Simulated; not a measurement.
The reference is an 18-atom supercell of Cs$_{2}$GeF$_{6}$ (space group Fm-3m, No. 225; a = 8.9559 Å) at its relaxed geometry.

Calculations: PBEsol, PAW, 420 eV (spin-orbit coupling left out).

One neutral defect a cell, atoms relaxed at fixed cell.

One change was made to it. Results:

The gap of the supercell shrinks by 5.74 eV (6.33 eV → 0.59 eV); the largest displacement of a host atom from its site in the perfect cell comes out as 0.13 Å; the pressure is nearly the same (0.0 GPa against -0.1 GPa); the total moment of the cell is 1.0 μB.

Question: What was done to the base?
(A) F vacancy
(B) F interstitial (started 2.66 Å from the nearest host atom)
(C) Ge vacancy, symmetric start
(D) Cs vacancy, symmetric start
(E) F on a Cs site (antisite), symmetric start

Answer: A, F vacancy. For comparison, the gap of the supercell in the other runs: Ge vacancy, symmetric start gives zero; F interstitial (started 2.66 Å from the nearest host atom) gives 1.39 eV; Cs vacancy, symmetric start gives zero; F on a Cs site (antisite), symmetric start gives zero.

The magnetic state is the one reached from the starting moments; the real material's order can differ, and small cells can't hold many antiferromagnetic ones. In so small a cell the defect repeats every few ångströms: this is an ordered compound, not a dilute defect. The mesh was chosen for an insulator and is coarse for the gapless case. Defects with a symmetric start kept the site's symmetry and may sit on a saddle; the others started slightly shaken. Where the two band edges lie in opposite spin channels, the gap is a spin-flip gap. Gaps under 0.05 eV, about the width of the smearing, are given as zero.
